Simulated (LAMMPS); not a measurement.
Quenches with several potentials: a melt of Fe (bcc), cooled from 2720 K to 300 K at 3e+12 K/s, at zero pressure.

Interatomic potentials used:
- EAM-type FeCr.cdeam: classical MD, pair style eam/cd, file FeCr.cdeam (LAMMPS); Stukowski, Sadigh, Erhart and Caro, Model Simul Mater Sci Eng, 7, 075005 (2009)
- EAM-type Fe_mm.eam.fs: classical MD, pair style eam/fs, file Fe_mm.eam.fs (LAMMPS); Mendelev, Han, Srolovitz, Ackland, Sun and Asta, Phil Mag A, 83, 3977-3994 (2003)
- EAM-type VFe_mm.eam.fs: classical MD, pair style eam/fs, file VFe_mm.eam.fs (LAMMPS)
- MEAM AlSiMgCuFe.meam: classical MD, pair style meam, file AlSiMgCuFe.meam (LAMMPS); Jelinek, Groh, Horstemeyer, Houze, Kim, Wagner, Moitra and Baskes, Phys Rev B, 85, 245102 (2012)
- MEAM MoCoNiVFeAlCr_2nn.meam: classical MD, pair style meam, file MoCoNiVFeAlCr_2nn.meam (LAMMPS); Wang, J., Kwon, H., Kim, H.S. et al. A neural network model for high entropy alloy design. npj Comput Mater 9, 60 (2023).
- MEAM library.meam-Fe: classical MD, pair style meam, file library.meam (library.meam-Fe) (LAMMPS); Baskes, Phys Rev B, 46, 2727-2742 (1992)

| potential | state | density | coordination number | most common Fe-Fe-Fe angle | energy above the crystal | rough cost (ms per atom and simulated ps) |
|---|---|---|---|---|---|---|
| EAM-type FeCr.cdeam | glass | 7.73 g/cm³ (one sample) | 13.4 (counted to 3.38 Å) | at the 3° bin centred on 58.5°, after smoothing over three bins (mean of all 96°) | 0.123 eV/atom | 1 to 3 |
| EAM-type Fe_mm.eam.fs | glass | 7.73 g/cm³ (one sample) | 13.4 (counted to 3.38 Å) | at the 3° bin centred on 58.5°, after smoothing over three bins (mean of all 96°) | 0.122 eV/atom | 0.3 to 1 |
| EAM-type VFe_mm.eam.fs | glass | 7.74 g/cm³ (one sample) | 13.4 (counted to 3.38 Å) | at the 3° bin centred on 58.5°, after smoothing over three bins (mean of all 96°) | 0.124 eV/atom | 1 to 3 |
| MEAM AlSiMgCuFe.meam | crystallised | 7.85 g/cm³ (one sample) | 12.1 (counted to 3.10 Å) | at the 3° bin centred on 58.5°, after smoothing over three bins (mean of all 97°) | 0.032 eV/atom | 10 to 30 |
| MEAM MoCoNiVFeAlCr_2nn.meam | glass | 7.65 g/cm³ (one sample) | 13.3 (counted to 3.42 Å) | at the 3° bin centred on 58.5°, after smoothing over three bins (mean of all 96°) | 0.058 eV/atom | 10 to 30 |
| MEAM library.meam-Fe | glass | 6.95 g/cm³ (one sample) | 8.8 (counted to 2.90 Å) | at the 3° bin centred on 58.5°, after smoothing over three bins (mean of all 98°) | -0.027 eV/atom | 3 to 10 |

Costs are rough: whole-run CPU time with set-up and analysis, from shared machines, in bands a factor of about three wide.

Energies above the crystal are for samples relaxed at 0 K, against bcc Fe with the same potential.

Caution (row MEAM AlSiMgCuFe.meam): the melt froze into a close-packed arrangement with about 12 neighbours per atom, not into bcc. The cell is small (432 atoms, against 2000 in the EAM rows).

Caution (row MEAM MoCoNiVFeAlCr_2nn.meam): also 432 atoms. Atoms with 12 and with 14 neighbours each outnumber those with 13, unlike in the EAM glasses, so this sample may be partly ordered rather than a plain glass.

Caution: the potential MEAM library.meam-Fe is a first-neighbour MEAM set with a 4 Å cutoff, used here without a parameter file and away from the static properties it was fitted to. Its negative energy means that it puts the glass below bcc Fe, which is a failure of the potential as used here, not a property of iron.
